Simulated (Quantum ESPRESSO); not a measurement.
# Parameter sweep on Ni7Sn8 (P2/m, 15 atoms in the cell)

```yaml
crystal:
  lattice:
    - [5.35587, 0.00000, 0.00000]
    - [0.00000, 4.16448, 0.00000]
    - [-2.39373, 0.00000, 12.46622]
  atoms:
    - { symbol: Ni, position: [0.37227, 0.50000, 0.70899] }
    - { symbol: Ni, position: [0.62773, 0.50000, 0.29101] }
    - { symbol: Ni, position: [0.87342, 0.00000, 0.21432] }
    - { symbol: Ni, position: [0.12658, 0.00000, 0.78568] }
    - { symbol: Ni, position: [0.00000, 0.00000, 0.00000] }
    - { symbol: Ni, position: [0.50000, 0.50000, 0.50000] }
    - { symbol: Ni, position: [0.50000, 0.00000, 0.00000] }
    - { symbol: Sn, position: [0.85761, 0.50000, 0.66817] }
    - { symbol: Sn, position: [0.14239, 0.50000, 0.33183] }
    - { symbol: Sn, position: [0.35350, 0.00000, 0.18329] }
    - { symbol: Sn, position: [0.64650, 0.00000, 0.81671] }
    - { symbol: Sn, position: [0.22070, 0.50000, 0.92039] }
    - { symbol: Sn, position: [0.77930, 0.50000, 0.07961] }
    - { symbol: Sn, position: [0.74250, 0.00000, 0.43034] }
    - { symbol: Sn, position: [0.25750, 0.00000, 0.56966] }
```

Base run A: LDA (PZ), PSlibrary ultrasoft (LDA) pseudopotentials (Quantum ESPRESSO), self-consistent single point.

Its settings: ecutwfc = 55 Ry; ecutrho = 330 Ry; occupations = smearing; smearing = marzari-vanderbilt; degauss = 0.0099958 Ry; potentials = {Ni: Ni.pz-n-rrkjus_psl.1.0.0.UPF, Sn: Sn.pz-dn-rrkjus_psl.1.0.0.UPF}; K_POINTS = automatic 4 4 2 0 0 0; conv_thr = 1e-11 Ry; mixing_beta = 0.4.

The starting cell comes from a database of computed structures (which also holds hypothetical and non-ambient phases and stackings), without a prior relaxation at this level. Its lattice was rescaled by a random factor within 2.5 % of one. Spin polarisation is off. In the base run, with a pressure of about -14 GPa the cell is away from its equilibrium volume at this level. Without a gap this mesh is coarse (it stands for a supercell whose shortest vector is 17 Å).

ΔF is the free energy per atom less that of run A. 

Run A gave: pressure (GPa) -13.67; largest force (eV/Å) 0.364.

Runs:
- B: lattice scaled by 0.97; ecutwfc: 55 Ry → 33 Ry; ecutrho: 330 Ry → 198 Ry
- C: lattice scaled by 0.985; ecutwfc: 55 Ry → 33 Ry; ecutrho: 330 Ry → 198 Ry
- D: lattice scaled by 1.015; ecutwfc: 55 Ry → 33 Ry; ecutrho: 330 Ry → 198 Ry
- E: lattice scaled by 1.03; ecutwfc: 55 Ry → 33 Ry; ecutrho: 330 Ry → 198 Ry
- F: ecutwfc: 55 Ry → 33 Ry; ecutrho: 330 Ry → 198 Ry

Task: What does run C change against A?

Result: The free energy rises by 1.80 eV/atom, the pressure goes from -13.67 to -126.2 GPa and the largest force goes from 0.364 to 0.296 eV/Å.

Task: What does run E change against A?

Result: The free energy rises by 2.02 eV/atom, the pressure goes from -13.67 to -119.8 GPa and the largest force goes from 0.364 to 0.442 eV/Å.

In both runs nearly all of the change in energy and pressure comes from the lower cutoff, not from the lattice: run F, at the lattice of A, shows shifts of much the same size. 33 Ry is too low for these potentials, so the large negative pressures are artefacts of the incomplete basis (Pulay stress), not real tension in the crystal.

| run | ΔF (meV/atom) | pressure (GPa) | largest force (eV/Å) |
|---|---|---|---|
| A | 0.00 | -13.67 | 0.364 |
| B | 1767.7 | -126.93 | 0.222 |
| C | 1800.8 | -126.21 | 0.296 |
| D | 1925.7 | -122.28 | 0.393 |
| E | 2018.6 | -119.82 | 0.442 |
| F | 1857.5 | -124.73 | 0.345 |
